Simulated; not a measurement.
Effective masses and thermopower of AlP (I-4m2)

Input:

```xyz
2
Lattice="0.0000 2.6954 2.8599 2.6954 0.0000 2.8599 2.6954 2.6954 0.0000" Properties=species:S:1:pos:R:3 pbc="T T T"
Al     0.0000     0.0000     0.0000
P      1.3477     1.3477     1.4300
```

Method: r2SCAN with spin-orbit coupling, rigid bands (plane waves, PAW). Condition of this run: uniaxial stress along [001] of -4.2 GPa (compression positive) (the target of the relaxation). Cell: cell and atoms relaxed with PBEsol, then loaded as said.

- band gap = 1.72 eV
- electron conductivity mass (300 K, dilute) = 0.40 (x), 0.40 (y), 0.28 (z) mₑ
- hole conductivity mass (300 K, dilute) = 0.45 (x), 0.45 (y), 0.66 (z) mₑ
- effective density of states N_c (300 K) = 1.2e19 cm⁻³
- effective density of states N_v (300 K) = 3.1e19 cm⁻³
- density-of-states mass, electrons = 0.62 mₑ
- density-of-states mass, holes = 1.16 mₑ
- Seebeck coefficient, n-type 1e19 cm⁻³, 300 K = -236 μV/K
- best n-type power factor at 300 K for τ = 10 fs (best axis; densities from 1e16 to 1e21 cm⁻³ tried, whether or not they can be reached) = 6.7 μW/(cm·K²) at 3e19 cm⁻³
- Seebeck coefficient, p-type 1e19 cm⁻³, 300 K = 353 μV/K
- best p-type power factor at 300 K for τ = 10 fs (best axis; densities from 1e16 to 1e21 cm⁻³ tried, whether or not they can be reached) = 17.7 μW/(cm·K²) at 1e20 cm⁻³

Rigid bands; masses and Seebeck coefficients take one relaxation time τ for all states and one kind of carrier; polarons and phonon drag are left out. Geometry: cell and atoms relaxed with PBEsol.
